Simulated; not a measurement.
## A computed series for Al: response to strain

Consider Al in the fcc (Cu type) structure (space group Fm-3m, No. 225; relaxed with 0.1 eV smearing).

```yaml
crystal:
  lattice:
    - [0.00000, 2.02062, 2.02062]
    - [2.02062, 0.00000, 2.02062]
    - [2.02062, 2.02062, 0.00000]
  atoms:
    - { symbol: Al, position: [0.00000, 0.00000, 0.00000] }
```

Cartesian axes are those of the cell as printed.

Strains are applied to the cell and any free atomic positions relax; under biaxial strain the out-of-plane vector relaxes too.

The values are results of PBE (plane waves to 420 eV, PAW, scalar-relativistic without spin-orbit coupling), not measurements.

Notes on the quantities. energy relative to the base: free energy F.

| biaxial strain, plane normal [111], relaxed out of plane (%) | energy relative to the base (meV/atom) |
|---|---|
| 0 | 0.0 |
| 0.42 | 0.2 |
| 0.83 | 0.8 |
| 1.25 | 1.7 |
| 1.67 | 3.0 |
| 2.08 | ? |
| 2.5 | 6.6 |

Fit ΔE = Aε² + Bε³ (ε in %) to the rows shown and predict the withheld row.

Least squares on the printed values gives A = 1.13 and B = -0.030 meV/atom (largest residual 0.0 meV/atom); this predicts 4.6 meV/atom, and the run gives 4.6 meV/atom, in agreement.

Whether these cells are dynamically stable was not tested.

The program is a first-principles code.
